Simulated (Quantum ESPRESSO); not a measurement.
What a tighter setting buys: conv_thr, a (001) slab of MnO (cut from a parent of space group no. 225; 8 atoms in the cell)

Cell: a = 3.1521 Å, b = 3.1521 Å, c = 20.6600 Å, α = 90.00°, β = 90.00°, γ = 90.00°.

Method of the run: PBE, GBRV 1.5 ultrasoft (PBE) pseudopotentials (plane waves; Quantum ESPRESSO).

Base settings: ecutwfc = 50 Ry; ecutrho = 400 Ry; occupations = smearing; smearing = methfessel-paxton; degauss = 0.019992 Ry; nspin = 2; mixing_mode = local-TF; potentials = {Mn: mn_pbe_v1.5.uspp.F.UPF, O: o_pbe_v1.2.uspp.F.UPF}; K_POINTS = automatic 7 7 1 0 0 0; conv_thr = 1e-11 Ry.

Misses are taken against the tightest run, 7.3e-14 Ry, which need not be fully converged itself.

The count of work is k-points × plane waves × bands × iterations; it is no time, and leaves out set-up, grids and terms that scale otherwise. Core times come from one kind of shared machine and are given to one figure; runs under 30 s give none.

The starting cell has typed, rounded lattice constants, without a prior relaxation at this level. The slab is cut from that crystal, and its faces are unrelaxed. Its lattice was rescaled in the plane by a random factor within 2.5 % of one. The magnetic order is the one reached from the typed start; others were not searched systematically.

The runs (conv_thr): 0.0073 Ry | 0.00073 Ry | 7.3e-05 Ry | 7.3e-06 Ry | 7.3e-07 Ry | 7.3e-08 Ry | 7.3e-10 Ry | 1e-11 Ry | 7.3e-12 Ry | 7.3e-14 Ry.

Question: Which is the coarsest setting among those run that, with all tighter ones, holds the force on any atom within 0.05 eV/Å of the reference, and what does it save?

Answer: 7.3e-05 Ry, off by 0.018 eV/Å; it needs 0.35 of the reference's count of work and about 0.4 of the reference's time.

Question: Which is the coarsest setting among those run that, with all tighter ones, holds the force on any atom within 0.01 eV/Å of the reference, and what does it save?

Answer: 7.3e-07 Ry, off by 0.0044 eV/Å; its saving against the reference is no more than about a factor of 2 in the count of work.

Question: What does the step from 0.00073 Ry to 1e-11 Ry buy?

Answer: It takes the miss in the force on any atom from 0.10 to 0.0000 eV/Å, for 2.8 times the count of work and roughly 3 times the time.

```csv
conv_thr,largest difference in the force on any atom (eV/Å),count of work / reference,core time / reference (rough)
0.0073 Ry,0.104,0.21,0.3
0.00073 Ry,0.102,0.28,0.3
7.3e-05 Ry,0.018,0.35,0.4
7.3e-06 Ry,0.019,0.37,0.4
7.3e-07 Ry,0.004,0.56,0.6
7.3e-08 Ry,0.001,0.47,0.5
7.3e-10 Ry,0.000,0.67,0.7
1e-11 Ry,0.000,0.77,0.9
7.3e-12 Ry,0.000,0.79,0.9
7.3e-14 Ry,0.000,1.0,1
```
